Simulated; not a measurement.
Time series of an NVE run of InSb (zinc blende), cell In32Sb32, started from the crystal [in the run: it stayed crystalline; density 5.23 g/cm³, volume fixed, +10 % from the start crystal's (a = 6.48 Å) after an earlier constant-pressure stage at the same level; most of this is the change to the level's own lattice constant, not thermal expansion]. Calculation: PBE (plane waves, PAW), Γ point only. Free energies are counted from the first row's. On the run's last frame a denser k-mesh moved the forces by 0.048 eV/Å rms, the static pressure by -0.60 GPa and the free energy by -61 meV/atom, which is about how far such values are converged.

```json
[
 {"t (fs)": "0.0", "F − F0 (eV)": "0.000", "E_kin (eV)": "3.102", "P (GPa)": "-0.01"},
 {"t (fs)": "112.0", "F − F0 (eV)": "0.075", "E_kin (eV)": "3.026", "P (GPa)": "-0.05"},
 {"t (fs)": "224.0", "F − F0 (eV)": "0.154", "E_kin (eV)": "2.949", "P (GPa)": "0.03"},
 {"t (fs)": "336.0", "F − F0 (eV)": "0.471", "E_kin (eV)": "2.632", "P (GPa)": "0.05"},
 {"t (fs)": "448.0", "F − F0 (eV)": "0.164", "E_kin (eV)": "2.937", "P (GPa)": "-0.04"},
 {"t (fs)": "560.0", "F − F0 (eV)": "-0.181", "E_kin (eV)": "3.282", "P (GPa)": "-0.01"},
 {"t (fs)": "672.0", "F − F0 (eV)": "-0.394", "E_kin (eV)": "3.495", "P (GPa)": "0.02"},
 {"t (fs)": "784.0", "F − F0 (eV)": "-0.125", "E_kin (eV)": "3.226", "P (GPa)": "-0.04"},
 {"t (fs)": "896.0", "F − F0 (eV)": "-0.279", "E_kin (eV)": "3.379", "P (GPa)": "-0.11"},
 {"t (fs)": "1008.0", "F − F0 (eV)": "-0.539", "E_kin (eV)": "3.639", "P (GPa)": "-0.05"},
 {"t (fs)": "1120.0", "F − F0 (eV)": "-0.693", "E_kin (eV)": "3.793", "P (GPa)": "0.01"},
 {"t (fs)": "1232.0", "F − F0 (eV)": "-0.291", "E_kin (eV)": "3.392", "P (GPa)": "-0.11"},
 {"t (fs)": "1344.0", "F − F0 (eV)": "-0.164", "E_kin (eV)": "3.264", "P (GPa)": "-0.18"},
 {"t (fs)": "1456.0", "F − F0 (eV)": "-0.574", "E_kin (eV)": "3.674", "P (GPa)": "-0.07"},
 {"t (fs)": "1568.0", "F − F0 (eV)": "-0.371", "E_kin (eV)": "3.472", "P (GPa)": "-0.02"},
 {"t (fs)": "1680.0", "F − F0 (eV)": "-0.007", "E_kin (eV)": "3.109", "P (GPa)": "-0.05"},
 {"t (fs)": "1792.0", "F − F0 (eV)": "-0.025", "E_kin (eV)": "3.126", "P (GPa)": "-0.09"},
 {"t (fs)": "1904.0", "F − F0 (eV)": "0.012", "E_kin (eV)": "3.089", "P (GPa)": "-0.06"},
 {"t (fs)": "2016.0", "F − F0 (eV)": "-0.447", "E_kin (eV)": "3.548", "P (GPa)": "-0.06"},
 {"t (fs)": "2128.0", "F − F0 (eV)": "-0.342", "E_kin (eV)": "3.443", "P (GPa)": "-0.04"},
 {"t (fs)": "2240.0", "F − F0 (eV)": "0.059", "E_kin (eV)": "3.042", "P (GPa)": "-0.01"},
 {"t (fs)": "2352.0", "F − F0 (eV)": "-0.349", "E_kin (eV)": "3.450", "P (GPa)": "-0.10"},
 {"t (fs)": "2464.0", "F − F0 (eV)": "-0.421", "E_kin (eV)": "3.521", "P (GPa)": "-0.07"},
 {"t (fs)": "2576.0", "F − F0 (eV)": "-0.286", "E_kin (eV)": "3.386", "P (GPa)": "-0.03"},
 {"t (fs)": "2688.0", "F − F0 (eV)": "-0.009", "E_kin (eV)": "3.109", "P (GPa)": "-0.10"},
 {"t (fs)": "2800.0", "F − F0 (eV)": "0.086", "E_kin (eV)": "3.015", "P (GPa)": "0.04"},
 {"t (fs)": "2912.0", "F − F0 (eV)": "-0.213", "E_kin (eV)": "3.315", "P (GPa)": "0.06"},
 {"t (fs)": "3024.0", "F − F0 (eV)": "0.412", "E_kin (eV)": "2.690", "P (GPa)": "-0.05"},
 {"t (fs)": "3136.0", "F − F0 (eV)": "0.266", "E_kin (eV)": "2.836", "P (GPa)": "-0.01"},
 {"t (fs)": "3248.0", "F − F0 (eV)": "0.001", "E_kin (eV)": "3.101", "P (GPa)": "0.00"},
 {"t (fs)": "3360.0", "F − F0 (eV)": "-0.025", "E_kin (eV)": "3.126", "P (GPa)": "-0.02"}
]
```

Question: Estimate the mean temperature and pressure of the run and judge its energy conservation.

Answer: With 3N − 3 = 189 degrees of freedom, T = 2⟨E_kin⟩/((3N − 3)k_B) = 395 ± 2 K over all steps; mean pressure -0.04 GPa; F + E_kin drifts by 0.00 meV/atom per ps, negligible against the kinetic energy.
